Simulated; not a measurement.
Starting structure for a constructed model of the (110) surface of bcc Ta, a pseudomorphic layer of Au in the host's stacking (bottom of the slab: a bare face, its two planes held).

```xyz
7
Lattice="2.8744 0.0000 0.0000 -0.9581 2.7100 0.0000 0.0000 0.0000 30.5000" Properties=species:S:1:pos:R:3 pbc="T T T"
Ta     0.9581     1.3550     8.0264
Ta     0.0000     0.0000    10.3733
Ta     0.9581     1.3550    12.7202
Ta     0.0000     0.0000    15.0671
Ta     0.9581     1.3550    17.4140
Ta     0.0000     0.0000    19.7610
Au     0.9581     1.3550    22.4736
```

Computed with PBE (plane waves to 420 eV, PAW).

Set-up: 7 atoms, 14.4 Å thick at the start; mesh 14x14x1; 0.1 eV smearing; dipole correction on; 2 atoms held, the rest relaxed; symmetry of the start imposed; no spin, no spin-orbit, no U. Held atoms (counted from 1): 1, 2.

**Question.** Which atoms move most when this structure relaxes, how far, and what energy is gained?

**Answer.** the energy falls by 0.35 eV. It is one candidate, not shown to be the stable structure of the face. Moves over a fifth of the largest (Å, atoms counted from 1):

| atom | Δx | Δy | Δz |
|---|---|---|---|
| Au7 | 0.00 | 0.00 | -0.52 |

Path of the relaxation:

```tsv
step	E − E_final (eV)	largest force component (eV/Å)
1	0.354	1.110
2	0.091	0.695
3	0.023	0.467
4	0.000	0.025
5	0.000	0.027
6	0.000	0.024
7	0.000	0.002
8	0.000	0.003
```
